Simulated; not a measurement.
# Alloy series in AlAs

Start from AlAs in the wurtzite structure (space group P6_3mc, No. 186; a = 4.041 Å, c = 6.644 Å; a model cell, its experimental status unchecked).

The other end (x = 1) is GaAs in the wurtzite structure (space group P6_3mc, No. 186; a model cell, its experimental status unchecked): 23.70 Å³/atom, gap 0.17 eV; this end may not be an ambient phase.

Ga replaces a fraction x of Al; each row is one arrangement (x, atoms in the cell, starting space group or random), fully relaxed.

All numbers come from PBE, PAW, 420 eV (no spin-orbit coupling).

```csv
Ga fraction x,band gap (eV)
0,1.70
"0.25 (P3m1, 8 atoms)",?
"0.75 (P3m1, 8 atoms)",0.42
"0.75 (Pm, 8 atoms)",0.45
"0.75 (Cm, 8 atoms)",0.45
1,0.17
```

Q: Fit E_g(x) = (1 − x) E_g(0) + x E_g(1) − b x(1 − x) with the ends held to the rows shown and predict the withheld row.

A: Least squares on the printed values gives b = 0.60 eV, against 1.32 eV from the straight line alone (largest residual 0.02 eV); this predicts 1.20 eV, and the run gives 0.99 eV, 0.21 lower.

These are small ordered cells, not random alloys; other orderings at the same x differ. No phonon test of stability was made. This is not the structure that AlAs has at room temperature and ambient pressure. This is not the structure that GaAs has at room temperature and ambient pressure. The zero or small gap of GaAs can change with the level of theory.
